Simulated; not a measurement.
MnSnF$_{6}$ (space group R-3, No. 148; ferromagnetic)

```
MnSnF6
1.0
    2.71872     1.56965     4.74683
   -2.71872     1.56965     4.74683
    0.00000    -3.13931     4.74683
Mn Sn F
1 1 6
Direct
  0.50000   0.50000   0.50000
  0.00000   0.00000   0.00000
  0.24075   0.86435   0.65362
  0.75925   0.13565   0.34638
  0.86435   0.65362   0.24075
  0.13565   0.34638   0.75925
  0.65362   0.24075   0.86435
  0.34638   0.75925   0.13565
```

Calculations: plane-wave PAW DFT at the PBEsol+U (U_eff on d states: Mn 3.90 eV) level (unnamed code 420 eV), no SOC. Settings: 8×8×8 k-points, 0.05 eV Fermi–Dirac smearing.

The volume per atom is 15.19 Å³ and the density is 3.93 g/cm³. The band gap is 2.71 eV, direct at Γ. The electron mass is 0.55 mₑ along c, 0.60 mₑ across and the magnetic state comes out as ferromagnetic. The total energy comes out as -1827.905 eV/atom (σ→0; compares only within this code and set-up).

The magnetic state is the one reached from the starting moments; the real material's order can differ, and small cells can't hold many antiferromagnetic ones. Masses are band curvatures over ±0.01 Å⁻¹ around the edge. Stability against distortions was not tested. The U values are a database's picks, fitted on other projectors than the ortho-atomic ones used here.
